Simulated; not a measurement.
```
CELL_PARAMETERS angstrom
      4.19618     0.00000     0.00000
     -2.09809     3.63400     0.00000
      0.00000     0.00000     6.82953
ATOMIC_POSITIONS crystal
  Cd 0.33333 0.66667 0.99917
  Cd 0.66667 0.33333 0.49917
  S  0.33333 0.66667 0.37563
  S  0.66667 0.33333 0.87563
```

No spin polarisation.

0.104 holes added to each cell, a density of 1.0×10^21 cm⁻³, with a uniform compensating background at fixed cell and a 300 K Fermi–Dirac width.

Method: PBE, without spin-orbit coupling. k-mesh 16×16×9 (Γ-centred); smearing 0.0259 eV (Fermi–Dirac).

Problem. Predict the Fermi level from band edge, gap between the host's bands and gap character.

Solution. 
* **Fermi level relative to the doped band's edge (positive inside the band; to 0.05 eV)**: +0.15 eV
* **Gap between the host's bands**: 1.16 eV
* **Gap character**: direct at Γ

Charged cell with a jellium background: band edges are those of the host's band count, and energies are not comparable with the neutral cell. Relaxations can't break the symmetry they start with, and stability was not tested.
